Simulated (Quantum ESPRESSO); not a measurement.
# Several settings converged on SrF₂ (I4mm, 3 atoms in the cell)

```
SrF2
1.0
    0.00000     2.88550     2.88550
    2.88550     0.00000     2.88550
    2.88550     2.88550     0.00000
Sr F
1 2
Direct
  0.00866   0.00866   0.99134
  0.25000   0.25000   0.25000
  0.75000   0.75000   0.75000
```

Base method: PBE, SSSP 1.1.2 efficiency (PBE) pseudopotentials (plane waves; Quantum ESPRESSO).

Base settings: ecutwfc = 40 Ry; ecutrho = 320 Ry; occupations = smearing; smearing = fd; degauss = 0.00147 Ry; potentials = {Sr: Sr_pbe_v1.uspp.F.UPF, F: f_pbe_v1.4.uspp.F.UPF}; K_POINTS = automatic 3 3 3 0 0 0; conv_thr = 1e-08 Ry.

The count of work is k-points × plane waves × bands × iterations; it is no time. 

**The cutoff for other potential files**

Level: DFT, PBE, plane waves, PSlibrary ultrasoft (PBE, semicore) pseudopotentials.

In this ladder: pseudopotentials = {Sr: Sr.pbe-spn-rrkjus_psl.1.0.0.UPF, F: F.pbe-n-rrkjus_psl.1.0.0.UPF}. Moved along: ecutrho.

The second cell is the first with its lattice scaled by 0.98.

The mesh stays at the base's, so the ladder's end is converged at best in this setting alone.

Only quantities that move along the ladder and can be compared are tabulated; the gap is left out on so coarse a mesh.

| ecutwfc | free energy less the last step's (meV/atom) | energy of the compressed cell less the first (meV/atom) | pressure (GPa) | largest difference of a force vector from the last step's (eV/Å) | count of work / last |
|---|---|---|---|---|---|
| 25 Ry | 1887.09 | 104.40 | -75.31 | 0.049 | 0.080 |
| 30 Ry | 504.06 | 19.68 | -24.96 | 0.001 | 0.13 |
| 38 Ry | 51.80 | 34.92 | 0.27 | 0.001 | 0.19 |
| 47 Ry | 25.05 | 35.34 | 3.32 | 0.000 | 0.23 |
| 55 Ry | 18.88 | 35.14 | 2.90 | 0.000 | 0.29 |
| 66 Ry | 6.10 | 35.06 | 3.02 | 0.000 | 0.34 |
| 82 Ry | 1.74 | 35.16 | 3.33 | 0.000 | 0.59 |
| 110 Ry | 0.00 | 35.14 | 3.33 | 0.000 | 1.0 |

Coarsest ecutwfc that holds the forces within 0.02 eV/Å of the last step, with all finer ones: 30 Ry, at 0.13 of the last step's count of work; the step before is off by 0.049 eV/Å.

Coarsest ecutwfc that holds the energy of the compressed cell less the first within 0.5 meV/atom of the last step, with all finer ones: 38 Ry, at 0.19 of the last step's count of work; the step before is off by 15 meV/atom.

Coarsest ecutwfc that holds the pressure within 1 GPa of the last step, with all finer ones: 47 Ry, at 0.23 of the last step's count of work; the step before is off by 3.1 GPa.

At the lowest cutoff the pressure lies 78.6 GPa under the last step's, the usual sign of Pulay stress in an incomplete plane-wave basis.

**The relaxed cell against the cutoff**

On SrF₂ (Fm-3m, 3 atoms in the cell): atoms on their sites.

In this ladder: calculation = vc-relax; tprnfor = default; tstress = default. Moved along: ecutrho.

The mesh stays at the base's, so the ladder's end is converged at best in this setting alone.

Only quantities that move along the ladder and can be compared are tabulated; the gap is left out on so coarse a mesh.

```tsv
ecutwfc	relaxed volume (Å³/atom)	relaxation steps
20 Ry	11.774	4
24 Ry	13.270	3
28 Ry	14.682	3
34 Ry	16.017	0
40 Ry	16.616	3
48 Ry	16.736	3
60 Ry	16.735	3
80 Ry	16.733	3
```

Coarsest ecutwfc that holds the relaxed volume within 0.033 Å³/atom of the last step, with all finer ones: 48 Ry; the step before is off by 0.12 Å³/atom.

At 34 Ry no relaxation step was taken, so the volume in that row is simply the starting cell's.

At the lowest cutoff the cell relaxes to a volume 30 % smaller than at the highest.

On the base run: the starting cell has typed, rounded lattice constants, without a prior relaxation at this level. Its lattice was rescaled by up to half a per cent. One atom was moved a little off its site on purpose.
